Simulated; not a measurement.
Response to strain in ZnSiP2

The parent structure is ZnSiP$_{2}$ in the chalcopyrite structure (space group I-42d, No. 122; a = 5.306 Å, c = 10.380 Å).

Strains are applied to the cell and any free atomic positions relax.

All numbers come from LDA (plane waves to 420 eV, PAW, no spin-orbit coupling).

```
isotropic strain (%)  band gap (eV)
--------------------  -------------
-3                             0.89
-2.25                          0.95
-1.5                              ?
-0.75                          1.06
0                              1.11
```

### Question
Fit E_g = E₀ + Dε (ε in %) to the rows shown and predict the withheld row.

### Answer
Least squares on the printed values gives E₀ = 1.11 eV, D = 73.3 meV per % of strain (largest residual 0.00 eV); this predicts 1.00 eV, and the run gives 1.00 eV, in agreement.

Stability against distortions was not tested.

The program is a quantum-chemistry and plane-wave code.
